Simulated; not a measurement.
Strongest site found for several adsorbates on 3C silicon carbide (110) (C + Si on top).

Host crystal: 3C silicon carbide, with a band gap (PBE, scalar-relativistic without spin-orbit coupling).

Calculation: PBE (plane waves to 420 eV, PAW).

Counted are starts at which the adsorbate stayed whole and on top. Thin slabs; no dispersion, zero-point or thermal terms; negative values mean more stable than the clean slab and the listed reference. For Si, Ni and Co that reference is the bulk element, so a positive value doesn't mean that a free atom wouldn't bind.

| adsorbate, area an adsorbate | reference | bonded to | E_ads (eV) | shortest bond to the host (Å) |
|---|---|---|---|---|
| NH2, 54 Å² | NH3(g) − ½ H2(g) | Si | -0.56 | ? |
| Si, 54 Å² | an atom of bulk silicon | 2 C + Si | 0.27 | 2.14 |
| NH3, 54 Å² | NH3(g) | Si | ? | 1.90 |
| OH, 14 Å² | H2O(g) − ½ H2(g) | Si | -1.28 | 1.67 |
| Ni, 54 Å² | an atom of fcc Ni, ferromagnetic | C + 3 Si | ? | ? |
| F, 14 Å² | ½ F2(g) | Si | ? | 1.61 |
| Co, 54 Å² | an atom of hcp Co, ferromagnetic | 2 C + 3 Si | 1.05 | 2.09 |

Question: What belongs in the gaps?

Answer: 
- NH2, 54 Å², shortest bond to the host (Å): 1.72
- NH3, 54 Å², E_ads (eV): -1.90
- Ni, 54 Å², E_ads (eV): 0.55
- Ni, 54 Å², shortest bond to the host (Å): 2.01
- F, 14 Å², E_ads (eV): -4.32
